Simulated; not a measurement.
**A worked fit of the energy against the cutoff, with one run withheld: TiC (I4mm, 2 atoms in the cell)**

```
TiC
1.0
    0.00000     2.15850     2.15850
    2.15850     0.00000     2.15850
    2.15850     2.15850     0.00000
Ti C
1 1
Direct
  0.01158   0.01158   0.98842
  0.50000   0.50000   0.50000
```

Method: PBE (plane waves, PAW).

Base settings: basis.ecutwfc = 420 eV; kpoints.mp_grid.grid = 13 13 13; hamiltonian.xc = pbe; hamiltonian.pseudopotentials = {kind: paw} (the program's default PAW files); scf.occupations.method = fermi_dirac; scf.occupations.width = 0.1 eV.

The last step of the ladder, which sets the zero, is basis.ecutwfc = 1010 eV.

The starting cell has typed, rounded lattice constants, without a prior relaxation at this level. Its lattice was rescaled by up to half a per cent. One atom was moved a little off its site on purpose. Spin polarisation is off.

An empirical form for the window shown: the miss falls exponentially with the largest wave vector, which goes as √cutoff: ln(ΔF) = a + b·√cutoff.

| basis.ecutwfc | √cutoff (√eV) | F less the last step's (meV/atom) | ln of it |
|---|---|---|---|
| 230 eV | 15.166 | 1420.51 | 7.259 |
| 250 eV | 15.811 | ? | ? |
| 295 eV | 17.176 | 173.54 | 5.156 |
| 335 eV | 18.303 | 36.15 | 3.588 |
| 380 eV | 19.494 | 7.66 | 2.036 |

Q: Fit the line to the 4 rows given and predict the withheld one.

A: Means: x̄ = 17.535, ȳ = 4.5098. Σ(x − x̄)(y − ȳ) = -12.30 and Σ(x − x̄)² = 10.17, so b = -1.210 and a = ȳ − b·x̄ = 25.727; ΔF halves for each 0.57 in √cutoff. The largest residual of the fitted rows is 0.21. At x = 15.811 the line gives 6.596, that is 732 meV/atom. The run gave 814.87 meV/atom, a miss of 82.87 meV/atom (10 %). The table is a window of a longer ladder. The rows were chosen because the form fits them, the withheld one included, so this shows the method and is no test of the form.

Left out of this page: 10 runs of the series outside the window shown, repeating another row's setting, or not comparable.

Keys are those of the program.
